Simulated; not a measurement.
LaTaO4 (Cmc2₁, No. 36, 12 atoms in the cell; start mp-3998), treated with r²SCAN+SOC (plane waves, PAW).

Run with plane-wave cutoff 560 eV, 8×8×6 k mesh (along the axes of the cell as run), Fermi–Dirac smearing 0.01 eV, PAW data made under PBE.

Cell (relaxed with PBEsol):

```cif
data_La4O16Ta4
_chemical_formula_sum 'La4 Ta4 O16'
_space_group_name_H-M_alt 'Cmc21'
_space_group_IT_number 36
_space_group_name_Hall 'C 2c -2'
_cell_length_a 3.94086
_cell_length_b 14.66254
_cell_length_c 5.60265
_cell_angle_alpha 90.000
_cell_angle_beta 90.000
_cell_angle_gamma 90.000
loop_
_atom_site_label
_atom_site_type_symbol
_atom_site_symmetry_multiplicity
_atom_site_Wyckoff_symbol
_atom_site_fract_x
_atom_site_fract_y
_atom_site_fract_z
_atom_site_occupancy
La1 La 4 a 0.00000 0.17267 0.16729 1
Ta1 Ta 4 a 0.00000 0.41451 0.21657 1
O1 O 4 a 0.00000 0.08756 0.75044 1
O2 O 4 a 0.00000 0.53105 0.06009 1
O3 O 4 a 0.00000 0.30035 0.42457 1
O4 O 4 a 0.00000 0.66467 0.44765 1
```
(The calculation used a cell of 12 atoms; values per cell refer to that cell.)

**Question.** Predict the band gap and smallest direct gap on the k points sampled.

**Answer.** 
band gap: 3.85 eV (indirect)
smallest direct gap on the k points sampled: 3.92 eV

Note: cell and atoms aren't relaxed at this level (largest force component 0.23 eV/Å, pressure 2.2 GPa).

Static lattice: no zero-point or thermal effects.

The result took very roughly 30 core-minutes.

A start named mp-… is a Materials Project structure, which need not be a measured phase.
